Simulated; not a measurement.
## Several settings converged on VI2 (P-3m1, 3 atoms in the cell)

```xyz
3
Lattice="4.1287 0.0000 0.0000 -2.0644 3.5756 0.0000 0.0000 0.0000 7.1406" Properties=species:S:1:pos:R:3 pbc="T T T"
V      0.0000     0.0000     0.0000
I      2.0644     1.1919     5.5471
I      0.0000     2.3837     1.5935
```
Moments meant for the start (each program seeds them in its own way; μB, in the order of the atoms V I I): 2.0 0.0 0.0.

Base method: LDA (PW92), default PAW files made with PBE (plane waves).

Base settings: basis.ecutwfc = 420 eV; kpoints.mp_grid.grid = 7 7 4; hamiltonian.xc = lda; hamiltonian.pseudopotentials = {kind: paw} (the program's default PAW files); magnetization.spin_polarized = true; scf.occupations.method = fermi_dirac; scf.occupations.width = 0.05 eV.

The count of work is k-points × plane waves × bands × iterations; it is no time. Core times come from one kind of shared machine, to one figure; runs under 30 s give none.

**The force threshold of a relaxation**

On VI2 (P3m1, 3 atoms in the cell): one atom moved by 0.15 angstrom.

In this ladder: relax = atoms.

The mesh stays at the base's, so the ladder's end is converged at best in this setting alone.

Only quantities that move along the ladder and can be compared are tabulated.

```tsv
relax.f_tol	free energy less the last step's (meV/atom)	largest force left (eV/Å)	relaxation steps	core time / last (rough)
0.2 eV/Å	0.28	0.0980	3	0.6
0.1 eV/Å	0.28	0.0980	4	0.7
0.05 eV/Å	0.00	0.0013	4	0.7
0.03 eV/Å	0.00	0.0013	4	0.7
0.02 eV/Å	0.00	0.0014	5	0.8
0.01 eV/Å	0.00	0.0014	5	0.8
0.005 eV/Å	0.00	0.0013	5	0.8
0.002 eV/Å	0.00	0.0013	5	0.9
0.001 eV/Å	0.00	0.0002	6	1
```

Coarsest relax.f_tol that holds the free energy within 0.2 meV/atom of the last step, with all finer ones: 0.05 eV/Å; the step before is off by 0.28 meV/atom.

Coarsest relax.f_tol that holds the largest force left within 0.02 eV/Å of the last step, with all finer ones: 0.05 eV/Å; the step before is off by 0.098 eV/Å.

Two neighbours can agree and both be off: 0.2 eV/Å and 0.1 eV/Å differ by 0.00 meV/atom in the free energy, yet lie about 0.28 meV/atom from the last step.

**The size of the supercell around a displaced atom**

On VI2 (P-3m1, 6 atoms in the cell), and larger cells.

Steps: 2 x 1 x 1 supercell, one I atom moved by 0.02 angstrom along z; 2 x 2 x 1 supercell, one I atom moved by 0.02 angstrom along z; 2 x 2 x 2 supercell, the same move; with the mesh thinned roughly in proportion. The last step doubles the cell along c only, so in-plane sizes past 2 x 2 are not tested.

Only quantities that move along the ladder and can be compared are tabulated.

| atoms | largest change of a force by the displacement (eV/Å) | count of work / last | core time / last (rough) |
|---|---|---|---|
| 6 | 0.0626 | 0.66 | 0.5 |
| 12 | 0.0617 | 0.40 | 0.3 |
| 24 | 0.0617 | 1.0 | 1 |

Smallest size that holds the largest change of a force by the displacement within 0.0005 eV/Å of the last step, with all finer ones: 12, at 0.40 of the last step's count of work and about 0.3 of the last step's time; the step before is off by 0.0009 eV/Å.

On the base run: the starting cell comes from a database of computed structures (which also holds hypothetical and non-ambient phases and stackings), without a prior relaxation at this level. Its lattice was rescaled by up to half a per cent. With one magnetic atom in the base cell only a parallel order is possible there; the supercells hold several V atoms, whose moments were all started parallel, and no antiparallel order was tried. In the base run, with a pressure of about -4 GPa the cell is away from its equilibrium volume at this level.

Keys are those of the program.
